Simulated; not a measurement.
**Report: zincblende BP (F-43m), uniaxial stress along [111]**

Cell and atoms are relaxed with r2SCAN to each stress (compression positive); bands and masses by r2SCAN with spin-orbit coupling, rigid bands (plane waves, PAW). Strains are changes of length against the unloaded cell.

```cif
data_B4P4
_chemical_formula_sum 'B4 P4'
_space_group_name_H-M_alt 'F-43m'
_space_group_IT_number 216
_space_group_name_Hall 'F -4 2 3'
_cell_length_a 4.53654
_cell_length_b 4.53654
_cell_length_c 4.53654
_cell_angle_alpha 90.000
_cell_angle_beta 90.000
_cell_angle_gamma 90.000
loop_
_atom_site_label
_atom_site_type_symbol
_atom_site_symmetry_multiplicity
_atom_site_Wyckoff_symbol
_atom_site_fract_x
_atom_site_fract_y
_atom_site_fract_z
_atom_site_occupancy
B1 B 4 a 0.00000 0.00000 0.00000 1
P1 P 4 d 0.75000 0.75000 0.75000 1
```
(The calculation used a cell of 2 atoms; values per cell refer to that cell.)

```csv
stress (GPa),strain [111] (%),strain [1−10] (%),gap (eV),mean mₑ*
-2.00,0.48,-0.04,1.387,0.32
-1.00,0.24,-0.02,1.394,0.32
0,0,0,1.398,0.32
1.00,-0.23,0.02,1.386,0.32
2.00,-0.46,0.04,1.370,0.32
```

[111] is the direction of the load; [11−2] strains as [1−10]. Masses are conductivity masses at 300 K in electron masses, harmonic means over x, y and z.

Problem. From the two loads next to zero, find the Young modulus and the ratio of transverse to axial strain.

Solution. Between -1.00 and 1.00 GPa the strain along [111] changes by -0.47 % and that along [1−10] by 0.04 %. The modulus is 2.00/0.0047 = 430 GPa and the ratio of the strains roughly 0.1, since the transverse strain has only one figure (r2SCAN, atoms relaxed).

Problem. How fast does the gap move on either side of zero load?

Solution. Under tension, (1.387 − 1.398) eV over -2.00 GPa = 5 meV/GPa, or about -2.3 eV per unit strain; under compression, (1.370 − 1.398) eV over 2.00 GPa = -14 meV/GPa, or about 6.1 eV per unit strain. The two slopes part by 19 meV/GPa; gaps are resolved to about 0.01 eV, which allows 10 meV/GPa, so they differ, even in sign: the gap has a turning point near zero load.

Masses are those of dilute carriers in rigid bands with one relaxation time, without polarons. Third decimals of gaps are kept for the arithmetic. Every relaxation keeps the zincblende phase (space group R3m under this load), so a transition, a distortion that breaks the symmetry or fracture can't show.
